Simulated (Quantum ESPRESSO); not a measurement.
## Quantum ESPRESSO run on HgS (F-43m, 2 atoms in the cell): self-consistent single point

Level of theory: PBE, PseudoDojo standard norm-conserving (PBE) pseudopotentials (plane waves; Quantum ESPRESSO 7.5).

The input file:

```fortran
&control
    calculation = 'scf',
    prefix = 'scf',
    outdir = './tmp',
    pseudo_dir = './',
    tprnfor = .true.,
    tstress = .true.,
/
&system
    ibrav = 2,
    celldm(1) = 11.0548978291,
    nat = 2,
    ntyp = 2,
    ecutwfc = 70,
    occupations = 'smearing',
    smearing = 'fd',
    degauss = 0.000734986,
/
&electrons
    conv_thr = 1.0d-9,
/
ATOMIC_SPECIES
Hg   200.5920  Hg.upf
S     32.0600  S.upf
ATOMIC_POSITIONS crystal
Hg    0.0000000000    0.0000000000    0.0000000000
S     0.2500000000    0.2500000000    0.2500000000
K_POINTS automatic
5 5 5  0 0 0
```

Output (repeated stretches shortened):

```
     G-vector sticks info
     --------------------
     sticks:   dense  smooth     PW     G-vecs:    dense   smooth      PW
     Sum        1165    1165    349                26565    26565    4279

     bravais-lattice index     =            2
     lattice parameter (alat)  =      11.0549  a.u.
     unit-cell volume          =     337.7569 (a.u.)^3
     number of atoms/cell      =            2
     number of atomic types    =            2
     number of electrons       =        26.00
     number of Kohn-Sham states=           17
     kinetic-energy cutoff     =      70.0000  Ry
     charge density cutoff     =     280.0000  Ry
     scf convergence threshold =      1.0E-09
     mixing beta               =       0.7000
     number of iterations used =            8  plain     mixing
     Exchange-correlation= PBE
                           (   1   4   3   4   0   0   0)

     crystal axes: (cart. coord. in units of alat)
               a(1) = (  -0.500000   0.000000   0.500000 )
               a(2) = (   0.000000   0.500000   0.500000 )
               a(3) = (  -0.500000   0.500000   0.000000 )

     reciprocal axes: (cart. coord. in units 2 pi/alat)
               b(1) = ( -1.000000 -1.000000  1.000000 )
               b(2) = (  1.000000  1.000000  1.000000 )
               b(3) = ( -1.000000  1.000000 -1.000000 )

     ./Hg.upf
     Pseudo is Norm-conserving + core correction, Zval = 20.0
     Using radial grid of 1262 points,  7 beta functions with:

     ./S.upf
     Pseudo is Norm-conserving + core correction, Zval =  6.0
     Using radial grid of 1148 points,  6 beta functions with:

     atomic species   valence    mass     pseudopotential
     Hg               20.00   200.59200     Hg( 1.00)
     S                 6.00    32.06000     S ( 1.00)

     24 Sym. Ops. (no inversion) found

   Cartesian axes

     site n.     atom                  positions (alat units)
         1        Hg     tau(   1) = (   0.0000000   0.0000000   0.0000000  )
         2        S      tau(   2) = (  -0.2500000   0.2500000   0.2500000  )

     number of k points=    10  Fermi-Dirac smearing, width (Ry)=  0.0007
                       cart. coord. in units 2pi/alat
        k(    1) = (   0.0000000   0.0000000   0.0000000), wk =   0.0160000
        k(    2) = (  -0.2000000   0.2000000  -0.2000000), wk =   0.1280000
        k(    3) = (  -0.4000000   0.4000000  -0.4000000), wk =   0.1280000
   [... 7 lines left out ...]

     Dense  grid:    26565 G-vectors     FFT dimensions: (  45,  45,  45)

     Initial potential from superposition of free atoms

     starting charge      25.9999, renormalised to      26.0000

     Self-consistent Calculation

     iteration #  1     ecut=    70.00 Ry     beta= 0.70
     Davidson diagonalization with overlap
     ethr =  1.00E-02,  avg # of iterations =  4.7

     Threshold (ethr) on eigenvalues was too large:
     Diagonalizing with lowered threshold

     Davidson diagonalization with overlap
     ethr =  4.04E-04,  avg # of iterations =  1.9

     total energy              =    -355.21822133 Ry
     estimated scf accuracy    <       0.10451154 Ry

     iteration #  2     ecut=    70.00 Ry     beta= 0.70
     Davidson diagonalization with overlap
     ethr =  4.02E-04,  avg # of iterations =  2.4

     total energy              =    -355.24909519 Ry
     estimated scf accuracy    <       0.07193682 Ry

     iteration #  3     ecut=    70.00 Ry     beta= 0.70
     Davidson diagonalization with overlap
     ethr =  2.77E-04,  avg # of iterations =  2.0

     total energy              =    -355.26412475 Ry
     estimated scf accuracy    <       0.00038404 Ry

   [... 3 blocks of this kind left out ...]

     iteration #  7     ecut=    70.00 Ry     beta= 0.70
     Davidson diagonalization with overlap
     ethr =  9.42E-10,  avg # of iterations =  2.2

     total energy              =    -355.26423777 Ry
     estimated scf accuracy    <          7.7E-09 Ry

     iteration #  8     ecut=    70.00 Ry     beta= 0.70
     Davidson diagonalization with overlap
     ethr =  2.97E-11,  avg # of iterations =  2.5

     End of self-consistent calculation

          k = 0.0000 0.0000 0.0000 (  3383 PWs)   bands (ev):

  -106.0771 -54.4186 -54.4186 -54.4186  -4.9293   1.2571   1.2571   1.2571
     2.1714   2.1714   7.9065   8.3598   8.3598   8.3598  14.3589  14.3589
    14.3589

          k =-0.2000 0.2000-0.2000 (  3347 PWs)   bands (ev):

  -106.0771 -54.4189 -54.4187 -54.4187  -4.7469   1.3422   1.3422   1.3494
     2.1708   2.1708   6.0081   8.0081   8.0081   9.5768  13.8425  14.8002
    14.8002

   [... 8 blocks of this kind left out ...]

     the Fermi energy is     8.3667 ev

!    total energy              =    -355.26423777 Ry
     estimated scf accuracy    <          2.1E-11 Ry
     smearing contrib. (-TS)   =      -0.00002246 Ry
     internal energy E=F+TS    =    -355.26421532 Ry

     The total energy is F=E-TS. E is the sum of the following terms:
     one-electron contribution =    -201.39477103 Ry
     hartree contribution      =     105.88124172 Ry
     xc contribution           =     -61.51597312 Ry
     ewald contribution        =    -198.23471289 Ry

     convergence has been achieved in   8 iterations

     Forces acting on atoms (cartesian axes, Ry/au):

     atom    1 type  1   force =    -0.00000000    0.00000000    0.00000000
     atom    2 type  2   force =    -0.00000000    0.00000000   -0.00000000

     Total force =     0.000000     Total SCF correction =     0.000000

          total   stress  (Ry/bohr**3)                   (kbar)     P=       43.31
   0.00029439  -0.00000000   0.00000000           43.31       -0.00        0.00
  -0.00000000   0.00029439  -0.00000000           -0.00       43.31       -0.00
   0.00000000  -0.00000000   0.00029439            0.00       -0.00       43.31

   JOB DONE.
```

The run converged in 8 iterations.

The starting cell has typed, rounded lattice constants, without a prior relaxation at this level. With a pressure of about 4 GPa the cell is away from its equilibrium volume at this level. The run gives no clean gap (levels at the Fermi energy touch, overlap or are partly filled at this smearing), which alone does not show that the compound is a metal.
